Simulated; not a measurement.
```xyz
28
Lattice="4.2148 0.0000 0.0000 0.0000 5.9557 0.0000 0.0000 0.0000 28.1141" Properties=species:S:1:pos:R:3 pbc="T T T"
Ge     0.0000     0.0521     0.1014
Ge     2.1074     1.4867    -0.0617
Ge     2.1074     2.8960     2.0144
Ge     0.0000     4.3505     2.0135
Ge     0.0000    -0.0505     4.0128
Ge     2.1074     1.4019     4.0376
Ge     2.1074     2.9243     6.0429
Ge     0.0000     4.3788     6.0281
Ge     0.0000    -0.0518     8.0400
Ge     2.1074     1.4022     8.0543
Ge     2.1074     2.9261    10.0647
Ge     0.0000     4.3801    10.0503
Ge     0.0000    -0.0536    12.0618
Ge     2.1074     1.4009    12.0766
Ge     2.1074     2.9274    14.0918
Ge     0.0000     4.3797    14.0671
Ge     0.0000    -0.0819    16.0902
Ge     2.1074     1.3726    16.0912
Ge     2.1074     3.0300    18.0033
Ge     0.0000     4.4645    18.1664
Zn     0.0000     0.0806    20.0656
Se     2.1074     1.6146    20.1171
Zn     2.1074     3.1922    22.1065
Se     0.0000     4.6122    22.1565
Zn     0.0000     0.2143    24.1122
Se     2.1074     1.6344    24.0622
Zn     2.1074     3.0584    26.1532
Se     0.0000     4.5925    26.1017
```

All values below come from PBE (plane waves to 420 eV, PAW). Spin–orbit coupling is left out; PBE gaps are too small against experiment. Its k-point mesh 7×5×1, Fermi–Dirac width 0.01 eV.

This cell holds two materials in layers. Name them, and give its gap.

A (110) superlattice of 10 layers of Ge and 4 of ZnSe (Ge in the diamond type, ZnSe in the zinc blende type), in-plane lattice that of InP; the cell holds Ge20Zn4Se4.
* **strain of bulk Ge held on this lattice, in plane and along the normal**: +3.46 and +3.37 %, then -1.22 %
* **strain of bulk ZnSe held on this lattice, in plane and along the normal**: +3.97 and +3.89 %, then -2.37 %
* **PBE gap of the superlattice over the mesh and listed points off it**: none; the valence and conduction bands overlap slightly
